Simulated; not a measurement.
O on the 1x1 (0001) surface of hexagonal WC (cut with top plane W), one in a 2x2 cell: adsorption energies (eV for each) against ½ O2(g) (plane waves, PAW). Structures relaxed with PBE; the other functionals are single points on them, with slab and gas at the same level. No dispersion, zero-point or thermal terms. Rows are starts at which the adsorbate stayed; left out, since it moved away, changed or didn't bind there, or the run didn't converge: bridge W-W (span 2.9 Å).

Host crystal: hexagonal WC, a metal or without a clear band gap (PBE).

Model: 29-atom slab, 8.4 Å thick at the start under the adsorbate (thin: gaps and levels are the slab's own), 6x6x1 mesh, Fermi-Dirac 0.1 eV, dipole correction, 12 atoms held, the rest relaxed; each run with such symmetry as its start has; spin where the adsorbate may keep a moment, no spin-orbit, no U, no dispersion correction.

```tsv
site	PBE	RPBE	r2SCAN
top W	-2.20	[?]	-2.16
over C at depth 1.4 Å	-4.55	[?]	-4.80
hollow W-W-W	-3.53	[?]	-3.67
```

Question: What belongs in the gaps?

Answer: 
- top W, RPBE: -2.06
- over C at depth 1.4 Å, RPBE: -4.25
- hollow W-W-W, RPBE: -3.25

RPBE moves the energies by 0.24 eV on average against PBE and puts 'over C at depth 1.4 Å' lowest, as PBE does. r2SCAN moves the energies by -0.12 eV on average against PBE and puts 'over C at depth 1.4 Å' lowest, as PBE does.

The program is a first-principles code.
